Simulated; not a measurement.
Adsorption energy and surface dipole of F on the 1x1 (100) surface of beta Ga2O3 (cut with top plane Ga + 2 O), one in a 1x1 cell, started at the site 'hollow Ga over Ga at depth 9.3 Å', worked from the runs' numbers; total energies count from the potentials' own zero.

Host crystal: beta Ga2O3, with a band gap (PBE, scalar-relativistic without spin-orbit coupling).

Level of theory: PBE (plane waves to 420 eV, PAW).

Model: 21-atom slab, 10.2 Å thick at the start under the adsorbate (thin: gaps and levels are the slab's own), 6x4x1 mesh, Fermi-Dirac 0.01 eV, dipole correction, 10 atoms held, the rest relaxed; held to the start's symmetry, so lower structures may exist; spin-polarised, ending with about 1.0 μB a cell, a value that depends on the mesh; orders that need a larger cell were not tried, no spin-orbit, no U, no dispersion correction. Its gap by band count is narrow, 0.08 eV on this mesh, and the smearing reaches across it. At the end it is bonded to Ga. In PBE this state lies 0.04 eV over the lowest of the starts that converged ('hollow Ga-O-O over Ga at depth 3.2 Å').

| quantity | value |
|---|---|
| slab with the adsorbate | -37885.128 eV |
| clean slab, same cell and mesh | -37079.189 eV |
| reference, ½ F2(g) | -805.593 eV |
| area of the cell | 18.12 Å² |
| change of the step from the bottom to the top vacuum level | 2.685 eV |

Task: What is the adsorption energy against this reference?

Result: E(slab + adsorbate) − E(slab) − E(reference) = -0.35 eV, so in this state the adsorbate is more stable than in the reference, at a coverage of 5.52 a nm².

Task: What dipole does adsorption add to the slab along the outward normal (Helmholtz relation, ε₀ = 0.005526 e/(V·Å))?

Result: p = −ε₀·A·ΔV = -0.269 e·Å = -1.29 D; its negative end points to the vacuum, which raises the vacuum level.
